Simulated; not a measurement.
Sc on the 1x1 (100) surface of rock-salt TaC (cut with top plane C + Ta), one in a 2x1 cell, started at the site 'top C'

Host crystal: rock-salt TaC, a metal or without a clear band gap (PBE).

Method: PBE (plane waves to 420 eV, PAW).

Model: 17-atom slab, 6.8 Å thick at the start under the adsorbate (thin: gaps and levels are the slab's own), 5x10x1 mesh, Fermi-Dirac 0.1 eV, dipole correction, 8 atoms held, the rest relaxed; held to the start's symmetry, so lower structures may exist; no spin, no spin-orbit, no U, no dispersion correction. At the end it is bonded to C + 4 Ta. In PBE it is, or lies within 0.03 eV of, the lowest of the starts that converged.

The adsorption energy against an atom of hcp Sc comes out as 6.8 kcal/mol and the work function of the top face is 2.71 eV. The change of the work function comes out as -0.80 eV. The change of the step from the bottom to the top vacuum level, against the clean slab comes out as -0.89 eV, the energy released by relaxation comes out as 0.56 eV and the height of the binding atom over the mean of the host atoms within 0.3 Å of the top one comes out as 2.185 Å. The nearest host atoms of the binding atom comes out as C at 2.15 Å, Ta at 3.20 Å, Ta at 3.20 Å, the largest move of a host atom comes out as 0.09 Å and the cost is around 5 core-minutes (rough).

A negative adsorption energy means that the adsorbate is more stable on the surface than in its reference.
